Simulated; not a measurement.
The reference is HgTe in the zinc blende structure (space group F-43m, No. 216; a = 6.651 Å). Axes: x, y, z lie along the cube axes.

The values are results of PBE, spin-orbit coupling left out, not measurements.

Perturbation: a free-standing slab of 6 layers (12 atoms, 2 a layer) is cut normal to [110], with 15 Å of vacuum and the in-plane cell held at bulk.

Question: Predict the new valence-band top at Γ, change of the spacing d12 from its bulk value of 2.351 Å, gap character and excess energy per area of both faces.

Answer: The valence-band top at Γ (three highest levels, from the VBM) comes out as 0.00, -0.16, -0.35 eV; the change of the spacing d12 from its bulk value of 2.351 Å is -11.8 %; the gap character amounts to direct at Γ; the excess energy per area of both faces (slab less bulk energy over the cell's area: twice a surface energy) comes out as 0.2 J/m² (uncertain by up to 0.06 J/m²).

Slab and bulk use different k-meshes, which limits the precision of the excess energy. With Hg and Te present, leaving out spin-orbit coupling can change the band edges. Stability against distortions was not tested. The final runs are not spin-polarised. k-point labels follow each cell's own Brillouin zone.
